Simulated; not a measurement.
Starting structure for a constructed model of the (110) surface of bcc V, a layer of Cr in place of the second plane (bottom of the slab: a bare face, its two planes held).

```yaml
crystal:
  lattice:
    - [2.59563, 0.00000, 0.00000]
    - [-0.86521, 2.44719, 0.00000]
    - [0.00000, 0.00000, 26.50000]
  atoms:
    - { symbol: V, position: [0.50000, 0.50000, 0.30323] }
    - { symbol: V, position: [0.00000, 0.00000, 0.38321] }
    - { symbol: V, position: [0.50000, 0.50000, 0.46318] }
    - { symbol: V, position: [0.00000, 0.00000, 0.54316] }
    - { symbol: Cr, position: [0.50000, 0.50000, 0.61996] }
    - { symbol: V, position: [0.00000, 0.00000, 0.69677] }
```

Computed with PBE (plane waves to 420 eV, PAW).

Set-up: 6 atoms, 10.4 Å thick at the start (thin: gaps and levels are the slab's own); mesh 15x15x1; 0.1 eV smearing; dipole correction on; 2 atoms held, the rest relaxed; symmetry of the start imposed; spin-polarised, no spin-orbit, no U. Held atoms (counted from 1): 1, 2.

Task: Which atoms move most when this structure relaxes, how far, and what energy is gained?

Result: the energy falls by 0.057 eV. The run ends with a moment of 0.0 μB a cell. It is one candidate, not shown to be the stable structure of the face. Moves over a fifth of the largest (Å, atoms counted from 1):

```csv
atom,Δx,Δy,Δz
V6,0.00,0.00,-0.21
Cr5,0.00,0.00,-0.06
```

Path of the relaxation:

```json
[
 {"step": "1", "E − E_final (eV)": "0.057", "largest force component (eV/Å)": "0.632"},
 {"step": "2", "E − E_final (eV)": "0.012", "largest force component (eV/Å)": "0.324"},
 {"step": "3", "E − E_final (eV)": "0.000", "largest force component (eV/Å)": "0.031"},
 {"step": "4", "E − E_final (eV)": "0.000", "largest force component (eV/Å)": "0.008"}
]
```
